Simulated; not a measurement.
Consider Ta in the bcc (W type) structure (space group Im-3m, No. 229; a = 3.282 Å; relaxed with 0.1 eV smearing). Axes: x, y, z lie along the cube axes.

The values are results of DFT with PBEsol, PAW potentials and a 420 eV plane-wave cutoff, no spin-orbit coupling, not measurements.

Strains are applied to the cell and any free atomic positions relax.

One change was made to it. Results:

```json
[
 {"quantity": "energy relative to the base (free energy F)", "base": "0 meV/atom", "after": "+4.7 meV/atom"},
 {"quantity": "shortest interatomic distance", "base": "2.843 Å", "after": "2.810 Å"}
]
```

**Question.** Which of these changes matches the shifts?
A) tensor shear ε_xy = +1.71 %
B) tensor shear ε_xy = +0.57 %
C) tensor shear ε_xy = +0.29 %

**Answer.** A, tensor shear ε_xy = +1.71 %. For comparison, the energy relative to the base in the other runs: tensor shear ε_xy = +0.57 % gives +0.5 meV/atom; tensor shear ε_xy = +0.29 % gives +0.1 meV/atom.

No phonon test of stability was made. All final runs are without spin polarisation.
